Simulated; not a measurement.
Here is the system:

A slab with vacuum along the third vector:

```
CELL_PARAMETERS angstrom
      4.40166     0.00000     0.00000
      0.00000     4.40166     0.00000
      0.00000     0.00000    28.50000
ATOMIC_POSITIONS crystal
  Sb 0.00000 0.50000 0.28238
  Al 0.50000 0.50000 0.33577
  Sb 0.50000 0.00000 0.39116
  Al 0.00000 0.00000 0.44518
  Sb 0.00000 0.50000 0.50000
  Al 0.50000 0.50000 0.55482
  Sb 0.50000 0.00000 0.60884
  Al 0.00000 0.00000 0.66423
  Sb 0.00000 0.50000 0.71762
```

Slab: 9 atoms, Al4Sb5, 12.4 Å thick at the start; k 6x6x1, smearing 0.025 eV, dipole-corrected; all atoms relaxed; start symmetry kept, larger cells not searched; spin-polarised from one start with parallel moments (other orders not tried), no spin-orbit, no U. The slab shows no gap on its mesh. The starting moment vanished.

Q: What is the computed ionisation potential (bulk valence edge below the top vacuum level) (PBE)?

A: 5.30 eV

Q: Give the work function of the top face at the level PBE.

A: 5.40 eV
